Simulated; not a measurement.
Results of LDA (plane waves, PAW) for spinel ZnAl₂O₄.

Run with plane-wave cutoff 520 eV, 8×8×8 k mesh, Fermi–Dirac smearing 0.01 eV, scalar-relativistic PAW data made under PBE.

On both sides of the equilibrium volume: at 8.980 Å³/atom the pressure is 4.59 GPa and the direct gap at Γ 4.416 eV; at 9.347 Å³/atom they are -4.15 GPa and 4.108 eV. The fitted bulk modulus is 218 GPa.

Q: Work out the volume deformation potential of this gap and its pressure coefficient, in two ways.

A: a_V = dE_g/d ln V = (4.108 − 4.416)/ln(9.347/8.980) = -7.69 eV. Since dP = −B d ln V, dE_g/dP = −a_V/B = 35 meV/GPa. Straight from the pressures: (4.416 − 4.108)/(4.59 − (-4.15)) = 35 meV/GPa. At this level and over this range the gap at Γ widens under pressure.

The program is a quantum-chemistry and plane-wave code.
